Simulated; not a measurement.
## Na2Te: response to strain

The reference is Na₂Te in the anti-fluorite structure (space group Fm-3m, No. 225; a = 7.2460 Å).

Strains are applied to the cell and any free atomic positions relax.

Level of theory: PBEsol, PAW, 420 eV (no SOC).

```
isotropic strain (%)  band gap (eV)
--------------------  -------------
-3                             2.27
-2                             2.18
-1.5                           2.14
-1                             2.10
0                              2.02
1.5                               ?
2                              1.87
2.5                            1.84
3                              1.80
```

Question: Fit E_g = E₀ + Dε (ε in %) to the rows shown and predict the withheld row.

Answer: Least squares on the printed values gives E₀ = 2.03 eV, D = -77.2 meV per % of strain (largest residual 0.01 eV); this predicts 1.91 eV, and the run gives 1.91 eV, in agreement.

With Te present, leaving out spin-orbit coupling can change the band edges. Stability against distortions was not tested.
